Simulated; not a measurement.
**NbP: element substitutions**

The parent structure is NbP (space group I4_1md, No. 109).

```xyz
4
Lattice="-1.6735 1.6735 5.7134 1.6735 -1.6735 5.7134 1.6735 1.6735 -5.7134" Properties=species:S:1:pos:R:3 pbc="T T T"
Nb     0.0000     0.0000    11.4185
Nb     0.0000     1.6735     2.8484
P      0.0000     0.0000     4.7618
P      1.6735     0.0000     1.9051
```

Each row replaces one element on all its sites; cell and atoms are relaxed.

Computed with PBE (plane waves to 420 eV, PAW, no SOC).

```csv
variant,space group,shortest interatomic distance
base,I4_1md (No. 109),2.542 Å
P → C,I4_1md (No. 109),2.239 Å
P → Ru,I4_1md (No. 109),2.631 Å
P → Pd,I4_1/amd (No. 141),2.834 Å
P → Au,…,…
```

### Question
Complete the table.

### Answer

- P → Au, space group: I4_1/amd (No. 141)
- P → Au, shortest interatomic distance: 2.898 Å

A substituted structure can be a hypothetical phase: it was relaxed in the symmetry of its start and not tested for stability. Run without spin polarisation: NbC, NbRu, NbPd and NbAu. The base has the known crystal structure of NbP (NbAs type). NbRu, NbPd and NbAu changed shape or symmetry markedly on relaxing and may have left the parent's structure type.

The program is an electronic-structure code.
